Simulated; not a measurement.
The starting structures come from a database of crystals and need not be the phases stable at ambient conditions.

 Where the default PAW files enter, the runs use the earlier of the program's two default sets.

```
CELL_PARAMETERS angstrom
      5.06052     0.00000     0.00000
     -2.53026     4.38254     0.00000
      0.00000     0.00000     5.54135
ATOMIC_POSITIONS crystal
  Si 0.50000 0.50000 0.33333
  Si 0.00000 0.50000 0.00000
  Si 0.50000 0.00000 0.66667
  O  0.20861 0.79139 0.83333
  O  0.41721 0.20861 0.50000
  O  0.20861 0.41721 0.16667
  O  0.79139 0.20861 0.83333
  O  0.58279 0.79139 0.50000
  O  0.79139 0.58279 0.16667
```

Space group of this cell: P6_422. The cell is taken as given.

All values below come from r2SCAN (plane waves, PAW).

The current runs along the normal of the first two printed vectors; no spin-orbit coupling. Scaled by the factor s: both lengths across the current (ions clamped). Meshes 12×12×6 and 12×12 across the current in all rows.

```
s     mean pressure (GPa)  slowest mid-gap decay constant κ (1/Å)
----  -------------------  --------------------------------------
0.98                  8.4                                       ?
1.00                  0.1                                   0.528
1.02                 -6.9                                   0.516
```

Q: Take the slope of the slowest mid-gap decay constant κ against ln s from the two given rows, extrapolate to s = 0.98, and say what the run there gives.

A: Slope = (0.516 − 0.528) / ln 1.02 = -0.606 1/Å. The line gives 0.528 + (-0.606) × ln 0.98 = 0.540 1/Å. The run gives 0.539 1/Å, 0.001 1/Å under the line, 10 % of the predicted step.
